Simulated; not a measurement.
H interstitial in zinc-blende GaP (the name describes the start): one set of geometries, relaxed with PBE, evaluated (PAW, plane waves to 420 eV, 500 eV under r2SCAN) with PBE, r2SCAN.

Cell and caveats: 64-site cell; 2×2×2 shifted k-points; start: void with 4P nearest; charged states image-corrected; finite-size errors of tenths of an eV; relaxed from one start, from which H moved to bond to one P (1.44 to 1.56 Å) in all three charge states. H⁻ usually prefers a void with Ga nearest, which wasn't tried, so the levels are those of P-bonded H and don't show that the neutral state is ever the stable one.

```tsv
quantity	PBE	r2SCAN
host gap (eV)	1.57	1.89
ε(+1/0) above the VBM (eV)	0.78	0.90
ε(0/−1) above the VBM (eV)	1.05	1.32
neutral formation energy against H2 molecule in a box (eV)	1.85	1.94
largest moment on one atom at charge 0 (μB)	0.10	0.12
```

PBE narrows the gap by 0.32 eV against r2SCAN, the highest level run, and puts the levels shown 0.20 eV lower above the valence-band maximum on average (from the rounded values).

The program is a code for electronic structure.
